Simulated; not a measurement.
For Bi (model structure, Fm-3m, No. 225, 1 atom in the cell), PBEsol (PAW) gives:

| Quantity | Value |
|---|---|
| lattice constant a | 4.943 Å |
| bulk modulus | 60.1 GPa |
| cohesive energy | 2.77 eV/atom |

Task: What does r²SCAN (PAW) give for the same quantities?

Result: 
- lattice constant a: 5.005 Å (rises by 1.3 %)
- bulk modulus: 55.7 GPa (falls by 7.3 %)
- cohesive energy: 1.98 eV/atom (decreases by 0.79 eV/atom)

Changes are worked out from the printed values.

Unless a cell is named, each level is at its own relaxed cell (PBEsol 30.20, r²SCAN 31.34 Å³/atom).

Levels without +SOC leave out spin–orbit coupling, which shifts energies and cells of such heavy elements.

Caveats: the bulk modulus is −V dP/dV from two relaxed cells at ±2 % in volume (PBEsol, r²SCAN). The program's density-functional and Hartree–Fock values are scalar-relativistic unless marked +SOC, with PAW data made under PBE.

A model structure was made by putting elements into a prototype or built by hand; it is no filed structure, need not be a known phase, and can be a saddle point held by its symmetry.
